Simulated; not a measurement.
The reference is Lu in the hcp (Mg type) structure (space group P6_3/mmc, No. 194; a = 3.5062 Å, c = 5.4820 Å; relaxed with 0.1 eV smearing). Axes: x lies along a and z along c of the hexagonal cell.

All numbers come from PBE (plane waves to 420 eV, PAW, no spin-orbit coupling).

The change: uniaxial strain ε_xx = −1.50 %, all other strain components held at zero; the atoms relax in the strained cell.

Task: Predict the stress tensor and what it implies for the stiffness.

Result: Stress of the strained cell less that of the base (GPa, compression positive):
```
    1.4     0.0     0.0
    0.0     0.4     0.0
    0.0     0.0     0.3
```

Then −Δσ_ii/ε with ε = -0.0150 gives secant stiffness values (nonlinear terms included at this strain): C11 ≈ 94 GPa, C12 ≈ 29 GPa and C13 ≈ 22 GPa.

Whether these cells are dynamically stable was not tested.

The program is a code for electronic structure.
